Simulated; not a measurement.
Structure of liquid or glassy (it is in mid-quench) W24O72 (periodic cell): The frame is taken from the quench, at a set temperature of 1522 K (mean kinetic temperature of the ramp that ends there 1595 K), run with the CHGNet potential and a short-range wall. O atoms were pushed apart under 1.9 Å during the dynamics, to hinder bonds among them. The volume is set by the preparation, not predicted. It is a model cell: composition and starting density were chosen by hand, and all elements were melted together. The stretch lasted under a few ps.

```xyz
96
Lattice="11.6357 0.0000 0.0000 0.0000 11.6357 0.0000 0.0000 0.0000 11.6357" Properties=species:S:1:pos:R:3 pbc="T T T"
W      4.8408     4.7991     0.6135
W      2.9142     1.4439     6.3782
W      0.3892     0.6715     0.7836
W      1.2687    10.4193     4.3855
W      7.3222     6.7611    11.0509
W     11.3591     2.5269     4.5122
W      3.8048     4.0637     8.8211
W     11.0086     5.9713    10.1287
W      4.1480    10.3027     9.4050
W      4.1390     7.1863     7.5572
W      6.5628     2.9638     5.8146
W     11.5373     8.0394     1.8814
W      6.7351     6.7195     5.4883
W      0.4767     3.7091     1.1374
W      2.2529     7.1445     4.7071
W     11.3827     0.8194     7.8188
W      7.6599    10.7795     6.6581
W      9.2390     0.2760     3.2531
W      5.7346     2.2587     2.2485
W     10.4463     9.9407    10.2163
W      6.6176     0.9998     8.9939
W     10.7800     6.0254     4.3136
W      7.8485     8.4119     2.4463
W      2.5738     7.5992    10.9113
O      7.3447     7.8255     4.1021
O      1.6475     5.0135     0.9274
O     10.9712     6.8449     0.6358
O      1.5030     2.7160     5.7974
O      8.6305    11.4175     4.9995
O      6.6883     2.6982     7.9253
O      6.3883     9.9444     5.6424
O      2.4645     0.2795     4.6360
O      2.6221     7.3213     6.5533
O      6.3409     9.1789     1.8027
O      4.0763     3.6106     1.6931
O      4.8099     0.4034     9.6131
O     10.5216    10.6668     8.5030
O     10.8259     4.1743     5.1274
O      6.3237     3.5179     0.9280
O      0.7690     9.1943     3.1875
O      1.6014     2.1715     0.4247
O      3.5905     6.2070     4.0669
O     10.9949     4.4049    11.3312
O      5.0168     7.2692     5.7875
O      4.8191     1.0104     1.3219
O      0.7254     3.0337     3.0572
O      7.7622     1.3297     2.6624
O      8.4106     7.1899     1.0936
O      6.6033     8.3668    10.5662
O      7.4083     7.1003     6.9747
O     10.8657     9.3933     0.8535
O      1.6939     8.0875     0.7604
O      7.1949     1.2823    10.5311
O      1.4357     0.6218     7.4977
O      1.1632     0.0533     2.2379
O      8.8641     9.8904     2.7391
O     10.9352     2.0271     1.2941
O      8.8856     9.5709     6.9825
O      2.6302     8.9492     4.4502
O     10.4622     8.1165     9.5184
O      5.8610     3.1124     3.9493
O     10.0585     7.4992     3.1004
O      6.4087     5.1458    10.8283
O      4.3127     2.4126     5.6126
O      6.1598     4.9753     5.8963
O     11.0248     1.9550     6.3367
O      4.1005     9.1034    10.7279
O     10.9644     4.6455     2.3718
O      1.0639     6.3936    10.5728
O      3.6025     5.2208     7.1896
O      3.6217     2.3079     8.1625
O      0.4608     6.5205     5.6969
O      0.7905     9.6469     5.9068
O      4.4394     3.8076    10.5430
O      6.6560     1.1322     5.8058
O      3.8485     0.0021     7.0325
O      5.3705     6.2968     1.5399
O     11.1508     1.3941     9.4141
O     10.4589    11.4862     1.7449
O     11.1510    11.3296     4.1372
O      5.1407     6.0290     8.7519
O     11.1388     5.2161     8.5414
O      8.9633     6.2337    10.3524
O      8.2415     3.2688     5.4962
O      3.6226     6.1424    11.0371
O      2.3769    10.1128     9.1670
O      2.9489     7.5436     9.0383
O      8.2537     0.5805     7.9821
O      6.3254    10.9818     8.4193
O      0.6966     6.4871     3.1736
O      2.1743     4.5238     9.3944
O      0.1615    11.0271    10.9444
O      9.7079     2.0470     3.7502
O      8.7812    10.5326    10.5162
O      4.9847     8.7205     8.1501
O      9.2085     6.1929     5.0758
```

Level of theory: PBE, scalar-relativistic without spin-orbit coupling (plane waves to 420 eV, PAW). Sampling: the zone centre alone; Fermi-Dirac width 0.1 eV; no spin polarisation.

Question: What static pressure (without the ions' kinetic part) does the frame have on this sampling and cutoff?

Answer: -6.87 GPa

Question: Predict the force on each atom.

Answer: 
```
atom     Fx     Fy     Fz
----  -----  -----  -----
W1     1.56   1.05  -1.90
W2     5.59   0.42  -2.36
W3     0.18  -0.42   2.22
W4    -1.81   3.11   3.97
W5     1.63   1.19   0.26
W6     2.46   3.08   1.67
W7    -4.00   1.96  -1.41
W8    -2.70  -1.26  -0.26
W9    -0.63  -1.00  -4.95
W10    2.56  -3.33   3.62
W11    1.04  -3.47   1.42
W12   -2.09  -0.71  -3.22
W13   -1.26  -2.55   2.48
W14   -1.80   3.77   0.62
W15   -0.45   0.54  -0.08
W16   -4.26  -2.14   0.34
W17   -1.05  -1.18  -2.12
W18    0.56  -1.89   0.25
W19    1.18   0.42  -2.75
W20   -3.74  -1.26  -1.55
W21    1.26   5.42  -3.95
W22    1.41  -1.25   0.66
W23   -2.49   3.39  -1.83
W24    2.41  -2.78  -3.33
O25   -0.04  -0.23  -0.90
O26    0.13  -1.77   0.57
O27    0.74   0.74   0.77
O28    0.18  -1.67  -1.66
O29    0.53   0.53  -1.86
O30   -1.56  -0.52  -0.05
O31    1.95   0.97   2.24
O32   -1.17  -0.78   1.32
O33   -1.83   0.52  -2.34
O34    3.64  -2.08   1.56
O35    0.23  -0.46   1.60
O36   -2.25  -0.28   2.03
O37    2.23   1.65  -0.41
O38    0.77  -0.54  -1.94
O39    0.03  -1.40   1.93
O40   -1.78  -1.66  -3.22
O41   -1.37  -0.61   0.23
O42   -2.55   1.07   0.68
O43    0.76   0.65  -1.60
O44    0.93   0.81   0.33
O45    1.88   2.02   2.94
O46    0.35  -1.88   2.40
O47   -1.75  -1.49  -0.80
O48   -2.64   0.21  -0.86
O49    1.93  -4.41   0.67
O50    0.75   0.62   0.62
O51    0.31  -2.11   0.13
O52   -0.05   0.62   0.96
O53    1.09   0.27   2.57
O54    0.13  -0.10   0.96
O55    1.23   0.31  -1.73
O56   -1.16  -0.18   0.05
O57   -0.50   1.11  -1.39
O58   -1.80   0.93  -0.33
O59    1.83  -2.71  -0.61
O60    1.21   1.28   2.48
O61    0.12  -1.27  -2.35
O62    1.05   0.08   0.03
O63    0.61   2.94   1.40
O64   -2.23  -1.18   1.80
O65    1.23   0.57  -1.02
O66   -1.52  -2.54   2.48
O67   -0.57  -0.54   2.21
O68   -0.54   0.59  -0.03
O69    1.29   2.01  -0.82
O70    0.32  -1.15   1.35
O71   -0.79   2.45   0.11
O72   -1.51  -0.32  -3.09
O73    0.18   1.96  -1.17
O74    0.15  -0.05   0.50
O75   -0.16   1.56   0.23
O76   -1.21   0.90  -0.46
O77   -0.30  -2.13  -1.61
O78    0.74   1.73  -0.72
O79   -2.93   1.33   1.17
O80    0.56   1.10   0.69
O81   -1.18   0.54  -1.09
O82   -0.40   1.39   2.61
O83   -1.45   0.34  -0.12
O84   -1.34   0.15   0.22
O85    0.17   1.37   2.15
O86    2.98   1.65   0.17
O87   -1.48   0.06   1.09
O88   -0.36   0.13   0.19
O89    0.05  -5.71  -2.58
O90    2.49   2.11   0.82
O91    3.13  -1.63  -1.50
O92    0.63   0.95   0.70
O93    2.62  -0.11   0.63
O94    3.56  -1.73   0.14
O95   -1.38   1.99   0.80
O96   -0.43  -0.02  -0.09
```
(forces in eV/Å)
